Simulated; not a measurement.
Start of a relaxation of a one-dimensional P body, 1 atoms a period:

```yaml
crystal:
  lattice:
    - [11.00000, 0.00000, 0.00000]
    - [0.00000, 11.00000, 0.00000]
    - [0.00000, 0.00000, 1.88748]
  atoms:
    - { symbol: P, position: [0.50000, 0.50000, 0.00000] }
```

Method: PBE (plane waves to 420 eV, PAW). Mesh 1×1×160. No spin polarisation. It repeats along c; a and b span vacuum. A hypothetical model. Fermi–Dirac width 0.02 eV. The period is free, but with one atom in it the chain stays straight and evenly spaced: it can't zigzag or pair up.

Question: What does it relax into, and how much energy is released?

Answer: The free energy falls by 0.486 eV a period.

```yaml
crystal:
  lattice:
    - [11.00000, 0.00000, 0.00000]
    - [0.00000, 11.00000, 0.00000]
    - [0.00000, 0.00000, 2.10658]
  atoms:
    - { symbol: P, position: [0.50000, 0.50000, 0.00000] }
```
